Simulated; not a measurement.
End structure of the (111) surface of germanium (in the relaxation 3 C–Ge bonds formed), C in place of one of the 4 surface Ge atoms, no caps (bottom of the slab: built like the top, H on every dangling bond, free):

```
CELL_PARAMETERS angstrom
      8.14587     0.00000     0.00000
     -4.07294     7.05453     0.00000
      0.00000     0.00000    28.50000
ATOMIC_POSITIONS crystal
  Ge 0.50002 0.00003 0.33977
  Ge 0.50002 0.49998 0.33977
  Ge 0.00000 0.00000 0.33998
  Ge 0.99997 0.49998 0.33977
  Ge 0.16681 0.83319 0.36744
  Ge 0.16681 0.33363 0.36744
  Ge 0.66637 0.83319 0.36744
  Ge 0.66667 0.33333 0.36739
  Ge 0.66697 0.83348 0.45460
  Ge 0.66667 0.33333 0.45455
  Ge 0.16652 0.83348 0.45460
  Ge 0.16652 0.33303 0.45460
  Ge 0.33333 0.66667 0.48379
  Ge 0.33333 0.16667 0.48379
  Ge 0.83333 0.66667 0.48379
  Ge 0.83333 0.16667 0.48379
  Ge 0.83333 0.66667 0.57130
  Ge 0.83333 0.16667 0.57130
  Ge 0.33333 0.66667 0.57130
  Ge 0.33333 0.16667 0.57130
  Ge 0.50024 0.49976 0.60014
  Ge 0.50024 0.00048 0.60014
  Ge 0.99952 0.49976 0.60014
  Ge 0.00000 0.00000 0.59991
  Ge 0.95055 0.47528 0.68877
  Ge 0.00000 0.00000 0.68847
  Ge 0.52472 0.47528 0.68877
  Ge 0.52472 0.04945 0.68877
  C  0.66667 0.33333 0.69188
  Ge 0.66535 0.83267 0.71303
  Ge 0.16733 0.33465 0.71303
  Ge 0.16733 0.83267 0.71303
  H  0.49992 0.99984 0.28504
  H  0.49992 0.50008 0.28504
  H  0.00000 0.00000 0.28524
  H  0.00016 0.50008 0.28504
```

Set-up: 36 atoms, 12.4 Å thick at the start with caps and adatoms (thin: gaps and levels are the slab's own); mesh 4x4x1; 0.025 eV smearing; dipole correction on; 8 atoms held, the rest relaxed; symmetry of the start imposed; no spin (no spin-polarised run to compare, though such a face may carry moments), no spin-orbit, no U. The slab shows no gap over 0.04 eV on its mesh. It is one candidate, not shown to be the stable structure of the face.

Task: What work function of the top face does PBE give?

Result: 4.29 eV
